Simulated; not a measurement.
## By hand: energy of one form of CdS over another

Subject: the energy of one form of CdS over another. The value is E(A) − E(B), in meV per atom.

A: CdS (rock salt, Fm-3m), 2 atoms in the cell; this is a structure built by hand that this text hasn't matched to a measured one.
```yaml
crystal:
  lattice:
    - [0.00000, 2.74801, 2.74801]
    - [2.74801, 0.00000, 2.74801]
    - [2.74801, 2.74801, 0.00000]
  atoms:
    - { symbol: Cd, position: [0.00000, 0.00000, 0.00000] }
    - { symbol: S, position: [0.50000, 0.50000, 0.50000] }
```

B: CdS (zinc blende, F-43m), 2 atoms in the cell. Conventional cell: a = b = c = 5.927 Å, α = β = γ = 90.00°.

Method: PAW, neutral cells at 0 K with nuclei at rest, on structures from PBE. The program runs with its PAW set soft_1. Other levels take these structures. The lattices are those relaxed with PBE, so at other levels the solids can be strained, which adds to the spread. A dispersion term (D3(BJ), or D4 for r2SCAN) was computed beside these levels and is taken off wherever the name lacks it. No phonons were computed, so the higher form may be unstable once its symmetry is let go.

Total energies of the cells in eV, at zero smearing width. They compare only within one column; the weights balance every element.

```json
[
 {"cell": "A: CdS (rock salt)", "atoms": "2", "weight": "+1", "PBE": "-9157.63022", "RPBE": "-9169.30587"},
 {"cell": "B: CdS (zinc blende)", "atoms": "2", "weight": "−1", "PBE": "-9157.90025", "RPBE": "-9169.66011"}
]
```

PBE: (-9157.63022) − (-9157.90025) = 0.270 eV; dividing by 2 atoms gives 135 meV/atom.

RPBE: (-9169.30587) − (-9169.66011) = 0.354 eV; dividing by 2 atoms gives 177 meV/atom.

What follows from the PBE value: Against the thermal energy at 300 K, k_BT = 25.9 meV, the difference of 135.0 meV per atom is 5.2 k_BT. To turn the order at 1000 K, where k_BT = 86.2 meV, the higher one would need 1.6 k_B per atom more entropy.
